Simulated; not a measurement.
# Fe2CoO4, response to strain

Take Fe₂CoO₄ as an ordered normal spinel (space group Fd-3m, No. 227; ferrimagnetic) as the base: Co sits on the tetrahedral sites and Fe on the octahedral ones. This cell is a model, since real cobalt ferrite is mostly an inverse spinel.

```yaml
crystal:
  lattice:
    - [0.00000, 4.07007, 4.07007]
    - [4.07007, 0.00000, 4.07007]
    - [4.07007, 4.07007, 0.00000]
  atoms:
    - { symbol: Fe, position: [0.12500, 0.12500, 0.62500] }
    - { symbol: Fe, position: [0.12500, 0.62500, 0.12500] }
    - { symbol: Fe, position: [0.12500, 0.12500, 0.12500] }
    - { symbol: Fe, position: [0.62500, 0.12500, 0.12500] }
    - { symbol: Co, position: [0.75000, 0.75000, 0.75000] }
    - { symbol: Co, position: [0.50000, 0.50000, 0.50000] }
    - { symbol: O, position: [0.36911, 0.36911, 0.89266] }
    - { symbol: O, position: [0.88089, 0.35734, 0.88089] }
    - { symbol: O, position: [0.36911, 0.36911, 0.36911] }
    - { symbol: O, position: [0.35734, 0.88089, 0.88089] }
    - { symbol: O, position: [0.36911, 0.89266, 0.36911] }
    - { symbol: O, position: [0.88089, 0.88089, 0.35734] }
    - { symbol: O, position: [0.89266, 0.36911, 0.36911] }
    - { symbol: O, position: [0.88089, 0.88089, 0.88089] }
```

Cartesian axes are those of the cell as printed.

Strains are applied to the cell and any free atomic positions relax; under biaxial strain the out-of-plane vector relaxes too.

Calculations: PBEsol, spin-orbit coupling left out.

Notes on the quantities. energy relative to the base: free energy F; pressure: mean of the normal stresses, compression positive.

```tsv
variant	energy relative to the base	pressure	largest site moment	space group
base	0 meV/atom	0.0 GPa	2.74 μB	Fd-3m (No. 227)
biaxial strain +3.83 %, plane normal [001], relaxed out of plane	+13 meV/atom	-3.8 GPa	2.83 μB	I4_1/amd (No. 141)
isotropic strain +0.37 %	+0.5 meV/atom	-1.4 GPa	2.83 μB	Fd-3m (No. 227)
uniaxial strain ε_yy = −3.18 %	+5.4 meV/atom	4.5 GPa	2.46 μB	I4_1/amd (No. 141)
```

Without a gap, meshes like the base's 8×8×8 leave anisotropic stresses uncertain by several tenths of a GPa, and small strain energies with them. Whether these cells are dynamically stable was not tested. Starting moments died away, wholly or in part, for the base; another magnetic solution may exist. No Hubbard U is applied, and the base comes out as a metal with reduced Fe moments, whereas real cobalt ferrite is an insulator with high-spin Fe³⁺. The strain responses belong to this metallic ferrimagnetic state.
